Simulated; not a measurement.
ZnSe (F-43m), the program with r2SCAN with spin-orbit coupling, rigid bands. Band gap 1.74 eV, N_c = 1.14e18 cm⁻³ and N_v = 2.66e19 cm⁻³ at 300 K, conductivity masses of 0.133 mₑ (electrons) and 0.683 mₑ (holes). Take k_BT = 0.02585 eV.

Problem. Find the intrinsic carrier density and the intrinsic Fermi level.

Solution. n_i = √(N_c N_v) exp(−E_g/2k_BT) = 5.51e18 × exp(−33.65) = 1.3e4 cm⁻³. The level lies (k_BT/2) ln(N_v/N_c) = 41 meV from mid-gap (positive towards the conduction band). Each 0.1 eV added to the gap lowers n_i by a factor of 6.9.

Problem. What thermal injection velocity √(2k_BT/πm) limits a ballistic channel?

Solution. 1.48e7 cm/s for electrons and 6.51e6 cm/s for holes, a ratio of √(m_h/m_e) = 2.27, for dilute carriers.

Problem. What built-in voltage has an abrupt junction with N_A = 1e16 and N_D = 1e17 cm⁻³, all dopants ionised?

Solution. V_bi = E_g/e − (k_BT/e) ln(N_c N_v/(N_A N_D)) = 1.74 − 0.02585 × 10.32 = 1.47 V, for the computed gap.

Rigid bands with the computed gap; masses take one relaxation time for all states.
